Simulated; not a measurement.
A 63-atom cell of N vacancy + Al on the Ti site in rock-salt TiN, charge 0, off equilibrium (a step of a relaxation). Calculation: PBE, PAW (plane waves to 420 eV). 4×4×4 shifted k-points, no spin polarisation. The relaxation began from host sites. No random moves were made, so the site's symmetry is held.

```
63
Lattice="8.494 0.000 0.000 0.000 8.494 0.000 0.000 0.000 8.494" Properties=species:S:1:pos:R:3 pbc="T T T"
Al     0.000     0.000     0.000
Ti     0.000     2.123     2.123
Ti     2.123     0.000     2.123
Ti     2.123     2.123     0.000
N      0.000     2.123     0.000
N      2.123     0.000     0.000
N      2.123     2.123     2.123
Ti     0.000     0.000     4.247
Ti     0.000     2.123     6.370
Ti     2.123     0.000     6.370
Ti     2.123     2.123     4.247
N      0.000     0.000     6.370
N      0.000     2.123     4.247
N      2.123     0.000     4.247
N      2.123     2.123     6.370
Ti     0.000     4.247     0.000
Ti     0.000     6.370     2.123
Ti     2.123     4.247     2.123
Ti     2.123     6.370     0.000
N      0.000     4.247     2.123
N      0.000     6.370     0.000
N      2.123     4.247     0.000
N      2.123     6.370     2.123
Ti     0.000     4.247     4.247
Ti     0.000     6.370     6.370
Ti     2.123     4.247     6.370
Ti     2.123     6.370     4.247
N      0.000     4.247     6.370
N      0.000     6.370     4.247
N      2.123     4.247     4.247
N      2.123     6.370     6.370
Ti     4.247     0.000     0.000
Ti     4.247     2.123     2.123
Ti     6.370     0.000     2.123
Ti     6.370     2.123     0.000
N      4.247     0.000     2.123
N      4.247     2.123     0.000
N      6.370     0.000     0.000
N      6.370     2.123     2.123
Ti     4.247     0.000     4.247
Ti     4.247     2.123     6.370
Ti     6.370     0.000     6.370
Ti     6.370     2.123     4.247
N      4.247     0.000     6.370
N      4.247     2.123     4.247
N      6.370     0.000     4.247
N      6.370     2.123     6.370
Ti     4.247     4.247     0.000
Ti     4.247     6.370     2.123
Ti     6.370     4.247     2.123
Ti     6.370     6.370     0.000
N      4.247     4.247     2.123
N      4.247     6.370     0.000
N      6.370     4.247     0.000
N      6.370     6.370     2.123
Ti     4.247     4.247     4.247
Ti     4.247     6.370     6.370
Ti     6.370     4.247     6.370
Ti     6.370     6.370     4.247
N      4.247     4.247     6.370
N      4.247     6.370     4.247
N      6.370     4.247     4.247
N      6.370     6.370     6.370
```

Question: Which atoms (counted from 1) feel the largest forces, and how much energy is released by the end of this relaxation?

Answer: 
```csv
atom,Fx,Fy,Fz,size (eV/Å)
N12,0.00,0.00,1.06,1.06
N6,-1.00,0.00,-0.15,1.02
N5,0.00,-1.00,-0.15,1.02
N21,0.00,1.00,-0.15,1.02
N38,1.00,0.00,-0.15,1.02
```
Relaxation lowers the energy by 0.50 eV.
